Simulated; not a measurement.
Results of RPBE (plane waves, PAW) for AlB2-type AlB2.

Run with plane-wave cutoff 520 eV, 18×18×12 k mesh (along the axes of the cell as run), Fermi–Dirac smearing 0.1 eV, perturbation theory, scalar-relativistic PAW data made under PBE.

Computed at the level's own relaxed cell.

```cif
data_AlB2
_chemical_formula_sum 'Al1 B2'
_space_group_name_H-M_alt 'P6/mmm'
_space_group_IT_number 191
_space_group_name_Hall '-P 6 2'
_cell_length_a 3.02432
_cell_length_b 3.02432
_cell_length_c 3.31361
_cell_angle_alpha 90.000
_cell_angle_beta 90.000
_cell_angle_gamma 120.000
loop_
_atom_site_label
_atom_site_type_symbol
_atom_site_symmetry_multiplicity
_atom_site_Wyckoff_symbol
_atom_site_fract_x
_atom_site_fract_y
_atom_site_fract_z
_atom_site_occupancy
Al1 Al 1 a 0.00000 0.00000 0.00000 1
B1 B 2 d 0.33333 0.66667 0.50000 1
```

Harmonic phonon frequencies (cm⁻¹; i marks an imaginary mode):

| q point | frequencies |
|---|---|
| Γ | 0 0 0 278 278 408 478 954 954 |
| M | 185 201 327 349 385 434 801 804 877 |
| K | 245 283 283 384 384 645 717 717 892 |

No imaginary mode appears at these points.

The program is an electronic-structure code.
